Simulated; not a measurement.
## Fault energy along a straight shift: fcc Ir, (110) plane

A periodic column of 9 atoms of fcc Ir, 12.3 Å high, is shifted on one (110) plane along ½⟨110⟩ by a part s of the full lattice translation (2.74 Å), which needn't be a system on which this crystal slips. Atoms relax along the normal alone. The height of the cell is held, which stores elastic energy in the column and can raise γ by a tenth or more near the midpoint. γ counts from the perfect crystal, is rounded to 10 mJ/m² and is symmetric about s = 0.5. Two Fourier terms, γ = A·sin²(πs) + B·sin²(2πs), make γ/x = (A + 4B) - 4B·x a line in x = sin²(πs), since sin²(2πs) = 4x(1 - x). Level of theory: PBE (plane waves to 420 eV, PAW). All rows share a 15×11×4 k mesh and Fermi-Dirac smearing of 0.1 eV (energies taken to zero smearing), without spin polarisation or spin-orbit coupling. Tilting the cell moves the k points along the normal.

| s | x | γ/x (J/m²) | γ (mJ/m²) |
|---|---|---|---|
| 0.10 | 0.095 | 2.95 | 280 |
| 0.16 | 0.232 | 2.63 | 610 |
| 0.22 | 0.406 | 2.24 | 910 |
| 0.28 | 0.594 | 1.94 | 1150 |
| 0.34 | 0.768 | 1.68 | 1290 |
| 0.50 | 1.000 | ? | ? |

Using a straight line, estimate the missing γ/x at x = 1.000 from the other rows, showing the fit.

With u = x - 0.42, the rows have u = -0.32500, -0.18800, -0.01400, 0.17400, 0.34800. Means: u -0.0010000, γ/x 2.288. About the means, the sum of products is -0.55091 and the sum of squares of u is 0.29254; the slope is their ratio. Least squares gives γ/x = 2.286 - 1.883·u. Residuals (row less fit): 0.052, -0.010, -0.072, -0.018, 0.049; standard error 0.060 (degrees of freedom: 3). The slope is -4B, so B = 0.47 J/m². At the withheld row, u = 0.58000, so γ/x = 2.286 - 1.883 × 0.58000 = 1.194 J/m². The calculation gives 1.39 J/m², 0.196 J/m² above the prediction (12.6 % of the range of γ/x in the table). The row lies outside the fitted rows, so this is an extrapolation.

A run at s = 0.41 isn't shown. The withheld row is the midpoint of the path, where γ/x = γ = A; a path off this straight line can cost less. Only series are tabulated that rise all the way to the midpoint and whose fitted rows scatter about the line by under 15 % of the table's range (standard error). Where residuals curve, a third Fourier term may be missing.

Each row is one calculation, so residuals can be the form's limits or numerical noise.
